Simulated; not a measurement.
MgS under load (space group Fm-3m), PBEsol, rigid bands run with an electronic-structure code. Condition of this run: hydrostatic pressure -2 GPa (the target of the relaxation). Band gap 2.67 eV, N_c = 1.69e19 cm⁻³ and N_v = 2.01e20 cm⁻³ at 300 K, conductivity masses of 0.352 mₑ (electrons) and 1.02 mₑ (holes). Take k_BT = 0.02585 eV.

Problem. A film of it is 2 nm thick. Estimate the confinement energies in an infinite well.

Solution. ħ²π²/(2m t²) = 0.376 eV·nm²/(m/mₑ × t²) gives 267 meV for electrons and 92.2 meV for holes, so the gap would widen to about 3.03 eV. Finite barriers and nonparabolic bands lower this, and with several valleys or bands the heaviest mass along the normal sets the lowest level, not this average.

Problem. What thermal injection velocity √(2k_BT/πm) limits a ballistic channel?

Solution. 9.07e6 cm/s for electrons and 5.33e6 cm/s for holes, a ratio of √(m_h/m_e) = 1.70, for dilute carriers.

Problem. Find the intrinsic carrier density and the intrinsic Fermi level.

Solution. n_i = √(N_c N_v) exp(−E_g/2k_BT) = 5.83e19 × exp(−51.64) = 2.2e-3 cm⁻³. The level lies (k_BT/2) ln(N_v/N_c) = 32 meV from mid-gap (positive towards the conduction band). Each 0.1 eV added to the gap lowers n_i by a factor of 6.9.

Rigid bands with the computed gap; masses take one relaxation time for all states. Spin-orbit coupling is left out; where it splits the top of the valence band, N_v and the p-type Seebeck coefficient come out somewhat high without it.
